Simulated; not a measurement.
# K2Te under a change: uniaxial strain ε_zz = −2.50 %

The reference is K$_{2}$Te in the anti-fluorite structure (space group Fm-3m, No. 225; a = 8.091 Å). Axes: x, y, z lie along the cube axes.

Modification: uniaxial strain ε_zz = −2.50 %, all other strain components held at zero, atoms relaxed at fixed cell.

The values are results of PBEsol (PAW, without spin-orbit coupling), not measurements. Γ-centred 7×7×7 mesh, Fermi–Dirac width 0.05 eV.

The space group changes from Fm-3m (No. 225) to I4/mmm (No. 139) and the shortest interatomic distance falls by 0.0290 Å to 3.475 Å. The energy grows by 2.2 meV/atom and the pressure (mean of the normal stresses, compression positive) goes up by 0.378 GPa to 0.38 GPa. The band gap goes up by 0.035 eV, from 2.16 eV to 2.20 eV and the gap character amounts to indirect, N → Γ. The smallest direct gap goes up by 0.05 eV (2.23 eV → 2.28 eV) and the electron mass remains 0.29 mₑ (at Γ). The stress (xx, yy, zz, yz, xz, xy; compression positive) is (0.26, 0.26, 0.63, 0.00, 0.00, 0.00) GPa.

With Te present, leaving out spin-orbit coupling can change the band edges. Effective masses come from finite differences of ±0.01 Å⁻¹. No phonon test of stability was made. k-point labels follow each cell's own Brillouin zone.
